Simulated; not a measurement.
Bond-angle distributions (per cent of the angles at each element, bins of 10°) of a relaxed model of amorphous Si30N44Zr3 at 3.30 g/cm³. Computed with PBE, scalar-relativistic without spin-orbit coupling (plane waves to 420 eV, PAW).

Preparation: random packing, a CHGNet melt and quench, and a DFT relaxation. N atoms were pushed apart under 1.9 Å during the dynamics, to hinder bonds among them. The hot cell started wider than the set density and was brought back towards it in steps. It is the lowest in DFT energy of 2 quenches. It is a model cell: composition and starting density were chosen by hand, and all elements were melted together. No dispersion term was used. Its density started from a set value of 3.30 and ended at 3.30 g/cm³. The simulated quench (nominally 450 K/ps over its main leg) is rapid and tends to freeze in more defects than a deposited or slowly cooled glass has. Values belong to this one cell and scatter from quench to quench. The volume was held where the preparation left it and the shape relaxed, at a PBE pressure of 3.8 GPa. Stress components on the final sampling reach 4.0 GPa. On a 2×2×2 Γ-centred mesh force components of up to 0.23 eV/Å stay, since the relaxation ran on the zone centre alone.

Cut-offs for bonds: Si-Si 2.60 Å, Si-N 2.14 Å, Si-Zr 2.93 Å, N-N 1.70 Å, N-Zr 2.71 Å, Zr-Zr 3.41 Å. Two cations that share two anions don't count as bonded, nor two that share one unless they lie closer than Si-Si 2.38 Å, Si-Zr 2.85 Å, Zr-Zr 3.32 Å.

```
angle (°)  at Si  at N  at Zr
---------  -----  ----  -----
50-60          0     0      0
60-70          0     0     13
70-80          0     0     13
80-90         11    11     23
90-100        15    12      3
100-110       31    18     19
110-120       25    22     10
120-130       11    18      3
130-140        4    12      3
140-150        1     5      0
150-160        0     1      6
160-170        2     1      3
170-180        1     0      3
```

They go with these counts of neighbours within the cut-offs, cation contacts included: Si mean 4.1, most often 4; N mean 3.1, most often 3; Zr mean 5.0, over only three atoms, with no count more frequent than the others.
